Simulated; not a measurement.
An input for (Si,Ti)O2 alloy cell Ti3O16Si5 (a hypothetical mixed-cation cell, built on the polar orthorhombic Pca2_1 structure and relaxed beforehand with CHGNet; as printed, its space group is P1):

Input:
```yaml
crystal:
  lattice:
    - [5.219974265, 0.008933799, 0.001731567]
    - [0.018551974, 8.635052896, -0.042334387]
    - [0.001779732, -0.041312497, 9.386917028]
  atoms:
    - { symbol: Si, position: [0.592812206, 0.383023091, 0.153374112] }
    - { symbol: Si, position: [0.59790461, 0.36218167, 0.640583936] }
    - { symbol: Ti, position: [0.569141391, 0.876480154, 0.151324612] }
    - { symbol: Si, position: [0.597625046, 0.884010863, 0.646928967] }
    - { symbol: Ti, position: [0.915991735, 0.374390062, 0.399567879] }
    - { symbol: Si, position: [0.896217283, 0.367360657, 0.893225055] }
    - { symbol: Si, position: [0.909129964, 0.872278089, 0.398697581] }
    - { symbol: Ti, position: [0.9257746, 0.88402726, 0.90071134] }
    - { symbol: Si, position: [0.410668868, 0.118193716, 0.403615516] }
    - { symbol: Si, position: [0.407147385, 0.137810747, 0.886887216] }
    - { symbol: Si, position: [0.405589014, 0.626607824, 0.400301126] }
    - { symbol: Ti, position: [0.41801126, 0.614350719, 0.896162259] }
    - { symbol: Ti, position: [0.097551223, 0.135544324, 0.14822054] }
    - { symbol: Si, position: [0.101831843, 0.122545839, 0.644432397] }
    - { symbol: Si, position: [0.092230515, 0.620074573, 0.152651711] }
    - { symbol: Ti, position: [0.088487365, 0.626786413, 0.650268198] }
    - { symbol: O, position: [0.856668341, 0.488171985, 0.064954029] }
    - { symbol: O, position: [0.847637081, 0.482081907, 0.568768184] }
    - { symbol: O, position: [0.86569471, 0.995754019, 0.066790637] }
    - { symbol: O, position: [0.8769819, 0.984125122, 0.5642383] }
    - { symbol: O, position: [0.618426229, 0.496429031, 0.312445902] }
    - { symbol: O, position: [0.635188853, 0.471197393, 0.802617338] }
    - { symbol: O, position: [0.647690731, 0.996677361, 0.325199839] }
    - { symbol: O, position: [0.621793065, 1.000300666, 0.806681306] }
    - { symbol: O, position: [0.151403467, 0.003174983, 0.319673669] }
    - { symbol: O, position: [0.143198141, 0.025241119, 0.802873525] }
    - { symbol: O, position: [0.134683903, 0.516765187, 0.311857962] }
    - { symbol: O, position: [0.109886515, 0.502006225, 0.820041012] }
    - { symbol: O, position: [0.372107319, 0.021170645, 0.040994336] }
    - { symbol: O, position: [0.372924295, 0.00844128, 0.564043774] }
    - { symbol: O, position: [0.358055456, 0.499334634, 0.076391832] }
    - { symbol: O, position: [0.378058425, 0.506014539, 0.55639536] }
    - { symbol: O, position: [0.38388077, 0.241553028, 0.241923079] }
    - { symbol: O, position: [0.368143955, 0.243214094, 0.725190743] }
    - { symbol: O, position: [0.361830115, 0.728435911, 0.238414407] }
    - { symbol: O, position: [0.372080982, 0.752654007, 0.729500267] }
    - { symbol: O, position: [0.134636685, 0.248697753, -0.03382563] }
    - { symbol: O, position: [0.139052153, 0.223288439, 0.485637711] }
    - { symbol: O, position: [0.125418642, 0.730732459, -0.000663886] }
    - { symbol: O, position: [0.138164232, 0.740874403, 0.473025666] }
    - { symbol: O, position: [0.632641626, 0.263857785, -0.02221411] }
    - { symbol: O, position: [0.618693286, 0.25031097, 0.48595215] }
    - { symbol: O, position: [0.631182498, 0.757813214, -0.017057557] }
    - { symbol: O, position: [0.634301507, 0.764234993, 0.481404744] }
    - { symbol: O, position: [0.846977317, 0.268808809, 0.223776875] }
    - { symbol: O, position: [0.870479812, 0.254957178, 0.724328226] }
    - { symbol: O, position: [0.881151291, 0.761196836, 0.238374124] }
    - { symbol: O, position: [0.84485278, 0.76681814, 0.727314209] }
basis:
  ecutwfc: 420
  ecutrho_ratio: 4
  xc_grid: 2
kpoints:
  mp_grid: { grid: [4, 2, 2] }
hamiltonian:
  xc: pbe
  dispersion: none
  pseudopotentials: { kind: paw }
scf:
  n_extra_bands: 22
  occupations: { method: fermi_dirac, width: 0.01 }
output:
  forces: true
  stress: true
  eigenstates:
    kpoints:
      - [0.0, 0.0, 0.0]
      - [-0.5, 0.0, 0.0]
    e_range: [-4.0, 6.0]
    localisation: true
relax:
  f_tol: 0.03
  max_steps: 90
  cell: { stress_tol: 0.15 }
```

All values below come from PBE (plane waves to 420 eV, PAW). Scalar-relativistic, without spin–orbit coupling; the runs are not spin-polarised. Its k-point mesh 4×2×2, Fermi–Dirac width 0.01 eV.

Q: Write the closing report of this run, without the band table and long remarks, to eight decimals at most.

A: 
```
SCF converged after 6 iterations
Free energy (F): -39562.795621 eV
Harris-Foulkes:  -39562.795621 eV  (|F-HF|=4.37e-11)
Internal energy: -39562.795621 eV  (E = F + TS)
E sigma→0 (E₀):  -39562.795621 eV
Fermi energy:    10.659906 eV
--- Per-component energies (eV) ---
  E_band       = -804.428314
  E_kinetic    = 7780.528671
  E_local      = -15775.131441  (includes V_loc(G=0)·N_el)
  E_nonlocal   = 1765.480671
  E_hartree    = 5934.967942
  E_xc         = -3529.635212
  E_vxc        = -4259.611353  (∫ρ·V_xc dr)
  E_paw        = -16470.051009  (= ΣΔE_a)
  E_vpaw       = -2185.711893  (= ΣTr[D̂ρ^β])
  E_aug_tail   = 0.081082  (compensation charges beyond the density's cutoff)
  E_ewald      = -19269.036325
  E_smearing   = 0.000000  (= −TS)
  E_closure    = 0.000000  (closes the sum)
  Σ components = -39562.795621   (vs F -39562.795621, Δ=0.00e0)
--- Forces (eV/Å), atoms counted from 1 ---
  atom   1  Si    -0.00129555    -0.00155084    -0.00257755
  atom   2  Si     0.00468787    -0.00127621     0.00416011
  atom   3  Ti     0.00012146    -0.00064080     0.00580894
  atom   4  Si     0.00215715    -0.00219125     0.00279686
  atom   5  Ti     0.00078188    -0.00064842    -0.01202546
  atom   6  Si    -0.00417398    -0.00236450     0.00750708
  atom   7  Si    -0.00131435     0.00201545    -0.00813158
  atom   8  Ti     0.00051002    -0.00013251    -0.00192692
  atom   9  Si    -0.00093316     0.00152320    -0.00638158
  atom  10  Si    -0.00028814     0.00280138     0.00439044
  atom  11  Si     0.00152079     0.00009579    -0.00689692
  atom  12  Ti     0.00442741     0.00071912     0.00750518
  atom  13  Ti     0.00199683     0.00176746    -0.00350408
  atom  14  Si     0.00134509     0.00201410    -0.00049806
  atom  15  Si    -0.00048425    -0.00159707    -0.00187347
  atom  16  Ti    -0.00474417    -0.00086143     0.00852300
  atom  17  O      0.00082022    -0.00071386    -0.00113537
  atom  18  O     -0.00300912     0.00295281     0.00533087
  atom  19  O      0.00060975     0.00031954    -0.00214644
  atom  20  O     -0.00020668    -0.00350250    -0.00062726
  atom  21  O     -0.00059313     0.00202258     0.00370276
  atom  22  O     -0.00407638    -0.00029601    -0.00074521
  atom  23  O      0.00233585     0.00056822     0.00145704
  atom  24  O     -0.00120724    -0.00006308    -0.00331538
  atom  25  O     -0.00287661    -0.00196844     0.00349700
  atom  26  O     -0.00187786    -0.00089232    -0.00066250
  atom  27  O      0.00169266    -0.00440739     0.00416323
  atom  28  O      0.00327641     0.00288258    -0.00452299
  atom  29  O     -0.00340199    -0.00672954    -0.00052509
  atom  30  O     -0.00087407    -0.00079075    -0.00047620
  atom  31  O      0.00084835     0.00294983    -0.00134341
  atom  32  O     -0.00068931    -0.00018473     0.00065136
  atom  33  O      0.00090168     0.00133108     0.00128193
  atom  34  O      0.00054985     0.00296133    -0.00081019
  atom  35  O     -0.00055041     0.00003732    -0.00052572
  atom  36  O     -0.00001484     0.00153650    -0.00060044
  atom  37  O      0.00105510     0.00109820    -0.00075393
  atom  38  O     -0.00011863    -0.00270623     0.00225621
  atom  39  O      0.00122037     0.00478144    -0.00515009
  atom  40  O      0.00061742    -0.00070431     0.00076966
  atom  41  O      0.00080199    -0.00039294    -0.00241727
  atom  42  O      0.00031156     0.00476982     0.00226565
  atom  43  O      0.00044721    -0.00445054    -0.00433922
  atom  44  O     -0.00122841     0.00160718     0.00347326
  atom  45  O     -0.00142461     0.00121239     0.00498896
  atom  46  O     -0.00004445    -0.00021674    -0.00229764
  atom  47  O      0.00093479    -0.00161333     0.00126222
  atom  48  O      0.00145659    -0.00107061     0.00041977
  max |Σ_I F_I| component: 1.56e-6 eV/Å
--- Stress (GPa, compression-positive) ---
        0.054718       0.000514       0.002172
        0.000515      -0.006422      -0.025118
        0.002172      -0.025119      -0.018145
  P = ⅓ Tr σ = 0.0101 GPa (0.101 kbar)
--- Relaxed structure (6 steps of the walk, 6 accepted, 1 SCFs on fresh bases) ---
  F+E_penalty+E_count = -39562.79562082 eV   max|allowed force component| = 1.203e-2 eV/Å   (the final SCF, on the basis selected at the relaxed cell)
  cell:  # Å, volume = 423.5908 Å³
    - [5.23447697, 0.01155407, 0.00210103]
    - [0.02296186, 8.62264173, -0.05908711]
    - [0.00245990, -0.05947235, 9.38543330]
  atoms:
    - { symbol: Si, position: [0.59135479, 0.38235703, 0.15258974] }
    - { symbol: Si, position: [0.59749344, 0.36256659, 0.64081114] }
    - { symbol: Ti, position: [0.56626145, 0.87921848, 0.15015103] }
    - { symbol: Si, position: [0.59753612, 0.88304380, 0.64786968] }
    - { symbol: Ti, position: [0.92177723, 0.37354137, 0.39865158] }
    - { symbol: Si, position: [0.89731838, 0.36820711, 0.89366020] }
    - { symbol: Si, position: [0.90947859, 0.87241740, 0.39830854] }
    - { symbol: Ti, position: [0.92928633, 0.88095130, 0.90054163] }
    - { symbol: Si, position: [0.41164472, 0.11842656, 0.40410135] }
    - { symbol: Si, position: [0.40773256, 0.13735170, 0.88634081] }
    - { symbol: Si, position: [0.40976629, 0.62697999, 0.40048546] }
    - { symbol: Ti, position: [0.42141811, 0.61694406, 0.89766735] }
    - { symbol: Ti, position: [0.09445804, 0.13376943, 0.14696254] }
    - { symbol: Si, position: [0.10046290, 0.12179581, 0.64448096] }
    - { symbol: Si, position: [0.09245772, 0.62113920, 0.15312410] }
    - { symbol: Ti, position: [0.08680081, 0.62518165, 0.64932738] }
    - { symbol: O, position: [0.85669235, 0.48957353, 0.06246992] }
    - { symbol: O, position: [0.84407738, 0.48105561, 0.56698002] }
    - { symbol: O, position: [0.86048276, 0.99677191, 0.06432914] }
    - { symbol: O, position: [0.87770459, 0.98461101, 0.56330848] }
    - { symbol: O, position: [0.61898393, 0.49549717, 0.31210351] }
    - { symbol: O, position: [0.63665014, 0.47313627, 0.80310130] }
    - { symbol: O, position: [0.64810169, 0.99558091, 0.32567852] }
    - { symbol: O, position: [0.62278004, 0.99900375, 0.80674777] }
    - { symbol: O, position: [0.15157145, 0.00367697, 0.31740527] }
    - { symbol: O, position: [0.14301987, 0.02533022, 0.80272775] }
    - { symbol: O, position: [0.13078890, 0.51675362, 0.31022697] }
    - { symbol: O, position: [0.11335518, 0.50285150, 0.81776148] }
    - { symbol: O, position: [0.36977384, 0.02183296, 0.03956901] }
    - { symbol: O, position: [0.37464369, 0.00672746, 0.56414991] }
    - { symbol: O, position: [0.35773321, 0.49985264, 0.07564192] }
    - { symbol: O, position: [0.37386255, 0.50639825, 0.55461906] }
    - { symbol: O, position: [0.37896104, 0.24073077, 0.24278883] }
    - { symbol: O, position: [0.37089053, 0.24416565, 0.72576338] }
    - { symbol: O, position: [0.36516245, 0.72985435, 0.23980450] }
    - { symbol: O, position: [0.36866847, 0.75059891, 0.73291028] }
    - { symbol: O, position: [0.13396504, 0.24977721, -0.03133134] }
    - { symbol: O, position: [0.14051441, 0.22267700, 0.48697529] }
    - { symbol: O, position: [0.12952948, 0.73204171, 0.00147015] }
    - { symbol: O, position: [0.13730057, 0.74120851, 0.47464922] }
    - { symbol: O, position: [0.63017226, 0.26395216, -0.02227557] }
    - { symbol: O, position: [0.62066987, 0.25062579, 0.48572121] }
    - { symbol: O, position: [0.63705691, 0.75789698, -0.01485402] }
    - { symbol: O, position: [0.63359109, 0.76198291, 0.48304005] }
    - { symbol: O, position: [0.84367456, 0.26851801, 0.22335745] }
    - { symbol: O, position: [0.87174179, 0.25453858, 0.72601194] }
    - { symbol: O, position: [0.87956434, 0.76170433, 0.23831436] }
    - { symbol: O, position: [0.84306852, 0.76718196, 0.72776117] }
```

Cost: about 6 core-minutes (a rough figure).
